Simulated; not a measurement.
# ZrSiO4: pressure series

The reference is ZrSiO4 (space group I4_1/amd, No. 141; a = 6.623 Å, c = 5.989 Å).

Cell and atoms are relaxed at each pressure.

Level of theory: r2SCAN (PAW, no SOC), earlier PAW set.

```tsv
change	volume per atom	smallest direct gap	gap character
base	10.95 Å³	5.46 eV	indirect, Γ → P–N (33 % along)
pressure −1 GPa	11.00 Å³	5.43 eV	indirect, Γ → P–N (33 % along)
pressure 3 GPa	10.80 Å³	5.56 eV	indirect, Γ → P–N (33 % along)
pressure 7 GPa	10.63 Å³	5.69 eV	indirect, Γ → P–N (33 % along)
pressure 15 GPa	10.33 Å³	5.91 eV	indirect, Γ → P–N (33 % along)
pressure 50 GPa	9.37 Å³	6.53 eV	–
pressure 100 GPa	___	___	___
```

**Question.** Some entries are withheld; estimate them.

**Answer.** 
- pressure 100 GPa, volume per atom: 8.50 Å³
- pressure 100 GPa, smallest direct gap: 7.04 eV
- pressure 100 GPa, gap character: indirect, N → Γ–X (83 % along)

Load acts through the strain it causes; cell and atoms are relaxed under it. Stability against distortions was not tested. No other phases were tried under pressure.
